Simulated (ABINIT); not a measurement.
ABINIT run on CaPdF₆ (R-3, 8 atoms in the cell): self-consistent single point.

Method of the run: LDA (PW92), PAW (JTH v2.0 LDA PAW) (plane waves; ABINIT).

```
CaPdF6
1.0
    2.57050     1.48408     4.89179
   -2.57050     1.48408     4.89179
    0.00000    -2.96816     4.89179
Ca Pd F
1 1 6
Cartesian
  0.00000   0.00000   7.33769
  0.00000   0.00000   0.00000
  0.82432  -1.65502   6.01709
 -0.82432   1.65502   8.65829
  1.02113   1.54139   6.01709
 -1.02113  -1.54139   8.65829
 -1.84545   0.11363   6.01709
  1.84545  -0.11363   8.65829
```

Reference input (self-consistent single point, DFT, PBEsol, plane waves, PAW (JTH v2.0 PBE PAW, files made for PBE)): pseudos = [Ca.GGA_PBE-JTH.xml, Pd.GGA_PBE-JTH.xml, F.GGA_PBE-JTH.xml]; ecut = 24 Ha; pawecutdg = 48 Ha; pawxcdev = 0; ixc = -116133; occopt = 3; tsmear = 0.00183747 Ha; ngkpt = 4 4 4; nshiftk = 1; shiftk = 0 0 0; potentials = JTH v2.0 PBE PAW; nband = 45. This run's input differs from it in these lines:

```diff
@@ -1,4 +1,4 @@
-# CaPdF6, JTH v2.0 PBE PAW
+# CaPdF6, JTH v2.0 LDA PAW
 pp_dirpath "./"
-pseudos "Ca.GGA_PBE-JTH.xml, Pd.GGA_PBE-JTH.xml, F.GGA_PBE-JTH.xml"
+pseudos "Ca.LDA_PW-JTH.xml, Pd.LDA_PW-JTH.xml, F.LDA_PW-JTH.xml"
 acell 3*1.0 Angstrom
@@ -25,3 +25,2 @@
 pawxcdev 0
-ixc -116133
 occopt 3
```

Its files differ too (potentials: JTH v2.0 PBE PAW → JTH v2.0 LDA PAW).

Output (repeated stretches shortened):

```
--- !BeginCycle
solver: {iscf: 17, nstep: 50, nline: 4, wfoptalg: 10, }
tolerances: {toldfe: 1.00E-09, }
...

     iter   Etot(hartree)      deltaE(h)  residm     nres2
 ETOT  1  -299.36160575693    -2.994E+02 5.169E+01 2.129E+02
 ETOT  2  -313.14095255722    -1.378E+01 6.760E-02 4.739E+02
 ETOT  3  -312.76597288196     3.750E-01 5.931E-02 1.210E+02
 ETOT  4  -312.66945394003     9.652E-02 2.201E-02 7.287E+01
 ETOT  5  -312.59473216766     7.472E-02 3.748E-02 1.702E+01
   [... 7 lines left out ...]
 ETOT 13  -312.55773711868     3.352E-08 1.436E-04 1.314E-05
 ETOT 14  -312.55773712206    -3.374E-09 6.242E-05 3.836E-06
 ETOT 15  -312.55773712119     8.661E-10 6.600E-05 9.102E-07
 ETOT 16  -312.55773712019     9.996E-10 2.985E-05 1.513E-07
 At SCF step   16, etot is converged :
  for the second time, diff in etot=  9.996E-10 < toldfe=  1.000E-09

 Cartesian components of stress tensor (hartree/bohr^3)
  sigma(1 1)=  2.04233925E-04  sigma(3 2)= -8.07843376E-14
  sigma(2 2)=  2.04233925E-04  sigma(3 1)=  0.00000000E+00
  sigma(3 3)=  2.12688263E-04  sigma(2 1)=  0.00000000E+00

 ----iterations are completed or convergence reached----

 reduced coordinates (array xred) for    8 atoms
       0.500000000000      0.500000000000      0.500000000000
       0.000000000000      0.000000000000      0.000000000000
       0.384490000000      0.063807000000      0.781740000000
       0.615510000000      0.936193000000      0.218260000000
       0.781740000000      0.384490000000      0.063807000000
       0.218260000000      0.615510000000      0.936193000000
   [... lines left out ...]
 Fermi (or HOMO) energy (hartree) =   0.02787   Average Vxc (hartree)=  -0.35979
 Fermi (or HOMO) energy (eV) =   0.75834   Average Vxc (eV)=  -9.79043
   [... lines left out ...]
'-kT*entropy'       : -5.54997119443952E-11
total_energy        : -3.12557519856207E+02
total_energy_eV     : -8.50512265113683E+03
...

-Cartesian components of stress tensor (GPa)         [Pressure= -6.0917E+00 GPa]
- sigma(1 1)=  6.00876851E+00  sigma(3 2)= -2.37675687E-09
- sigma(2 2)=  6.00876850E+00  sigma(3 1)=  0.00000000E+00
- sigma(3 3)=  6.25750369E+00  sigma(2 1)=  0.00000000E+00

 Calculation completed.
```

The run converged in 16 iterations. Against the reference run the pressure goes from -1.25 to -6.09 GPa, the largest force goes from 0.165 to 0.450 eV/Å and the gap on the mesh goes from 2.111 to 2.042 eV.

The starting cell comes from a database of computed structures (which also holds hypothetical and non-ambient phases and stackings), without a prior relaxation at this level. With a pressure of about -6 GPa the cell is away from its equilibrium volume at this level.

Cost on one core of a shared machine: roughly 2 min.
